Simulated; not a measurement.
The slab is Si(100) 2x1 dimer surface, one row of 4 dimers, 5 layers, bottom layer H-capped and fixed, every top atom capped by H; cell 7.7 x 15.3 Å; two neighbouring H replaced by OH; about 5 Å thick over the host's atoms, 24 atoms held; the lower dihydride is canted and the layers over it are shifted sideways by a few tenths of an Å, alike in all states. Calculation: PBE-D3(BJ) (plane waves to 420 eV, PAW). k mesh 2 x 1 x 1. The slab states were run without spin polarisation. Slab thickness, cell and mesh are as stated and are not converged limits. Energies are static: no zero-point or thermal part. Each state was relaxed from one prepared geometry.

One H2O a cell is brought to the surface left by an earlier step (the surface fragment of GeH4 exchanges a second ligand with a neighbouring O-H group), after H2 has left. Relaxed result near the molecule:

| atom | x (Å) | y (Å) | z (Å) |
|---|---|---|---|
| Si(32) | 1.684 | 8.312 | 7.539 |
| Si(34) | 4.069 | 8.310 | 7.566 |
| O(62) | 4.294 | 8.280 | 9.224 |
| O(64) | 1.423 | 8.288 | 9.201 |
| Ge(a0) | 2.851 | 8.152 | 10.331 |
| H(a2) | 2.900 | 6.744 | 10.934 |
| H(a3) | 2.892 | 9.368 | 11.256 |
| O(c0) | 0.321 | 8.046 | 11.696 |
| H(c1) | -0.058 | 7.187 | 11.941 |
| H(c2) | 0.131 | 8.137 | 10.741 |

Question: What is the adsorption energy against the free H2O and the slab before, and how much of it is dispersion?

Answer: -0.32 eV (negative: bound); the D3 term gives -0.09 eV of it. Its closest contacts to the rest of the cell: H(c2)...O(64) 2.02 Å, O(c0)...O(64) 2.74 Å, H(c2)...Ge(a0) 2.75 Å.
